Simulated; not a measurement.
Take BAsO4 (space group I-4, No. 82; a = 4.511 Å, c = 6.799 Å) as the base.

It is then changed as follows: cell and atoms relaxed at a pressure of 3 GPa.

Levels (PAW): PBEsol (420 eV, no spin-orbit coupling); PBEsol+SOC (420 eV, noncollinear with spin-orbit coupling).

The geometry is relaxed with PBEsol.

| Item | Value |
|---|---|
| PBEsol pressure | 3.00 GPa |
| PBEsol lowest conduction level above the VBM at special points | Γ 4.65 eV; N 5.75 eV; X 5.79 eV; P 5.81 eV |
| PBEsol smallest direct gap | 5.04 eV |
| PBEsol electron mass | 0.58 mₑ along c, 0.67 mₑ across (at Γ) |

**Question.** How does going to PBEsol+SOC change the pressure, lowest conduction level above the VBM at special points, smallest direct gap and electron mass?

**Answer.** The pressure remains 3.00 GPa; the lowest conduction level above the VBM at special points goes from Γ 4.65 eV; N 5.75 eV; X 5.79 eV; P 5.81 eV to Γ 4.65 eV; N 5.75 eV; X 5.80 eV; P 5.81 eV; the smallest direct gap remains 5.04 eV; the electron mass is still 0.58 mₑ along c, 0.67 mₑ across (at Γ).

Single points use the geometry relaxed with PBEsol. The spin-orbit shifts are approximate. Load acts through the strain it causes; cell and atoms are relaxed under it. Masses are band curvatures over ±0.01 Å⁻¹ around the edge. No phonon test of stability was made.
